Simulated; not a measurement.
# Effective masses and thermopower of AlAs under load (space group I-4m2)

Input:

```yaml
crystal:
  lattice:
    - [0.00000, 2.97684, 2.47416]
    - [2.97684, 0.00000, 2.47416]
    - [2.97684, 2.97684, 0.00000]
  atoms:
    - { symbol: Al, position: [0.00000, 0.00000, 0.00000] }
    - { symbol: As, position: [0.25000, 0.25000, 0.25000] }
```

The numbers are results of PBE with spin-orbit coupling, rigid bands (plane waves, PAW), not measurements. Condition of this run: uniaxial stress along [001] of 6 GPa (compression positive) (the target of the relaxation). How the cell was made: cell and atoms relaxed with PBEsol, then loaded as said.

```
Property                                                                                                                                                           Result
---------------------------------------------------------------------------------------------------------------------------------------  --------------------------------
band gap                                                                                                                                                          0.38 eV
electron conductivity mass (300 K, dilute)                                                                                                0.29 (x), 0.29 (y), 1.09 (z) mₑ
hole conductivity mass (300 K, dilute)                                                                                                   0.50 (x), 0.50 (y), 0.156 (z) mₑ
effective density of states N_c (300 K)                                                                                                                       1.4e19 cm⁻³
effective density of states N_v (300 K)                                                                                                                       4.5e18 cm⁻³
density-of-states mass, electrons                                                                                                                                 0.67 mₑ
density-of-states mass, holes                                                                                                                                     0.32 mₑ
Seebeck coefficient, n-type 1e19 cm⁻³, 300 K                                                                                                                    -235 μV/K
best n-type power factor at 300 K for τ = 10 fs (best axis; densities from 1e16 to 1e21 cm⁻³ tried, whether or not they can be reached)       7.0 μW/(cm·K²) at 3e19 cm⁻³
Seebeck coefficient, p-type 1e19 cm⁻³, 300 K                                                                                                                     166 μV/K
```

Rigid bands; masses and Seebeck coefficients take one relaxation time τ for all states and one kind of carrier; polarons and phonon drag are left out. Geometry: cell and atoms relaxed with PBEsol.
